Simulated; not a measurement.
Starting geometry of a relaxation of a model of amorphous Nb₁₆O₄₀, as a machine-learned potential (CHGNet) left it. It is a model cell: composition and starting density were chosen by hand, and all elements were melted together.

```
Nb2O5
1.0
    9.42319     0.00000     0.00000
    0.00000     9.42319     0.00000
    0.00000     0.00000     9.42319
Nb O
16 40
Direct
  0.09288   0.17381   0.11923
  0.53693   0.77213   0.57387
  0.21249   0.25685   0.45286
  0.02941   0.47286   0.72852
  0.54802   0.09868   0.33110
  0.08500   0.08325   0.78614
  0.74586   0.73178   0.01228
  0.64049   0.40555   0.82795
  0.86635   0.67044   0.39025
  0.74623   0.35244   0.18418
  0.25891   0.68335   0.28472
  0.89065   0.82287   0.68189
  0.37837   0.63791   0.87182
  0.36291   0.97256   0.03652
  0.68939   0.07416   0.85195
  0.35402   0.37905   0.12635
  0.94831   0.63137   0.60020
  0.32275   0.59139   0.10925
  0.80781   0.73607   0.20731
  0.09233   0.15462   0.33150
  0.28500   0.80896   0.95438
  0.26884   0.42160   0.31352
  0.17696   0.34254   0.03485
  0.70637   0.22525   0.98004
  0.11620   0.40575   0.55991
  0.53537   0.30582   0.20508
  0.06529   0.65575   0.33549
  0.07688   0.88102   0.73076
  0.38734   0.69438   0.43354
  0.86893   0.04678   0.74097
  0.18609   0.55842   0.82058
  0.71879   0.49344   0.03362
  0.82075   0.44549   0.75865
  0.18072   0.13271   0.61507
  0.44581   0.42913   0.94094
  0.93175   0.29379   0.14177
  0.26085   0.86651   0.21720
  0.75417   0.92897   0.99054
  0.01025   0.04032   0.00334
  0.38276   0.76418   0.71057
  0.40623   0.20247   0.44485
  0.03058   0.28370   0.80448
  0.87786   0.85894   0.48025
  0.52371   0.97329   0.17648
  0.67534   0.65916   0.48646
  0.53987   0.55651   0.73180
  0.54988   0.71428   0.97428
  0.61000   0.23451   0.72675
  0.31136   0.15154   0.16176
  0.80446   0.47313   0.32975
  0.88027   0.69779   0.86471
  0.73019   0.16830   0.31913
  0.54835   0.94771   0.47015
  0.50285   0.00479   0.89187
  0.67877   0.85438   0.71265
  0.24729   0.09505   0.90865
```

The numbers are results of PBE, scalar-relativistic without spin-orbit coupling (plane waves to 420 eV, PAW), not measurements. Sampling: the zone centre alone; Fermi-Dirac width 0.02 eV; no spin polarisation. The cell is held.

Cut-offs for bonds: Nb-Nb 3.12 Å, Nb-O 2.58 Å, O-O 1.58 Å. Two cations that share two anions don't count as bonded, nor two that share one unless they lie closer than Nb-Nb 3.04 Å.

Q: What does the relaxation do?

A: The energy falls by 11 meV/atom in 11 steps, and the largest force component goes from 0.69 to 0.021 eV/Å. Self-consistency was reached. A later point on a denser mesh shows stress components of up to 2.1 GPa. Mean coordination at one set of cut-offs (metal atoms count anions alone where O, N, F or Cl are present): Nb 5.75 to 5.62, O 2.30 to 2.25.

Q: How do the atoms move (Å, apart from the cell's own change and a common shift)?

A: 
```tsv
atom	dx	dy	dz
O56	0.20	-0.07	-0.37
O39	0.32	-0.04	0.04
O34	-0.20	-0.04	-0.19
O33	0.12	-0.02	0.24
O36	-0.22	-0.06	-0.14
O49	-0.12	0.04	-0.22
O30	0.06	-0.12	0.22
O46	0.12	-0.05	0.18
O23	-0.16	0.11	0.06
O44	-0.08	0.15	-0.09
O24	-0.19	0.00	0.01
O48	0.18	-0.02	-0.02
Nb1	-0.14	0.11	0.04
O42	0.14	-0.04	-0.10
O51	-0.08	0.14	0.06
Nb8	0.11	-0.05	0.11
O38	-0.01	0.08	0.14
Nb7	-0.02	0.13	0.09
O40	0.13	-0.09	-0.01
Nb10	-0.12	0.02	0.08
O55	0.01	0.10	-0.10
O28	0.04	-0.03	-0.13
O26	-0.12	0.05	0.04
Nb6	0.09	-0.03	-0.08
O32	-0.08	-0.01	0.10
Nb14	-0.07	0.01	-0.09
O20	-0.08	0.07	-0.05
O17	0.00	-0.07	0.08
O25	0.10	0.00	0.03
Nb16	-0.09	-0.01	-0.05
Nb4	0.10	-0.02	0.01
O47	0.01	0.05	0.09
O53	-0.05	0.00	-0.08
O52	-0.09	0.02	0.01
Nb13	0.08	-0.01	0.03
O43	0.03	-0.07	0.04
Nb5	-0.07	0.02	-0.03
O19	0.00	-0.05	0.06
O41	-0.07	-0.04	0.00
Nb2	0.04	0.03	-0.06
O18	0.06	0.00	0.05
O54	0.03	-0.07	0.00
Nb9	0.05	-0.02	0.05
Nb3	-0.02	0.03	-0.06
O35	-0.06	-0.03	0.03
O31	0.07	-0.01	0.00
Nb12	0.03	-0.01	0.06
O29	0.04	0.02	-0.05
O22	-0.04	-0.04	-0.02
O50	0.00	-0.03	0.04
O21	0.02	-0.02	-0.05
Nb15	-0.05	0.00	-0.02
O45	0.01	-0.01	0.04
O37	0.02	-0.01	-0.03
Nb11	0.02	0.03	-0.01
O27	0.02	0.00	0.02
```
